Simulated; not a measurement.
CsPbBr3, carrier doping

The parent structure is CsPbBr₃ in the cubic perovskite structure (space group Pm-3m, No. 221; a = 5.8722 Å).

Carriers are added at fixed cell with a uniform background; the Fermi–Dirac width is that of 300 K.

Calculations: PBEsol (plane waves to 420 eV, PAW, scalar-relativistic without spin-orbit coupling).

Notes on the quantities. Fermi level from band edge: Fermi level relative to the doped band's edge (positive inside the band; to 0.05 eV).

```json
[
 {"variant": "undoped", "Fermi level from band edge": "–", "gap between the host's bands": "1.43 eV"},
 {"variant": "electrons 2.0×10^21 cm⁻³", "Fermi level from band edge": "?", "gap between the host's bands": "?"},
 {"variant": "electrons 5.0×10^21 cm⁻³", "Fermi level from band edge": "+0.90 eV", "gap between the host's bands": "1.43 eV"},
 {"variant": "electrons 7.0×10^21 cm⁻³", "Fermi level from band edge": "+1.05 eV", "gap between the host's bands": "1.40 eV"},
 {"variant": "holes 2.0×10^21 cm⁻³", "Fermi level from band edge": "+1.10 eV", "gap between the host's bands": "1.48 eV"},
 {"variant": "holes 5.0×10^21 cm⁻³", "Fermi level from band edge": "+1.35 eV", "gap between the host's bands": "1.58 eV"},
 {"variant": "holes 7.0×10^21 cm⁻³", "Fermi level from band edge": "+1.40 eV", "gap between the host's bands": "1.67 eV"}
]
```

**Question.** Fill in the withheld entries from the trend.

**Answer.** 
- electrons 2.0×10^21 cm⁻³, Fermi level from band edge: +0.60 eV
- electrons 2.0×10^21 cm⁻³, gap between the host's bands: 1.45 eV

Charged cell with a jellium background: band edges are those of the host's band count, energies are not comparable with the neutral cell, and many-body gap narrowing is missing. Spin-orbit coupling, missing from the scalar runs, can matter with Pb. No phonon test of stability was made. Many cubic perovskites are stable only at high temperature; tilts and polar distortions were not tested. This is not the structure that CsPbBr3 has at room temperature and ambient pressure.

The program is a code for electronic structure.
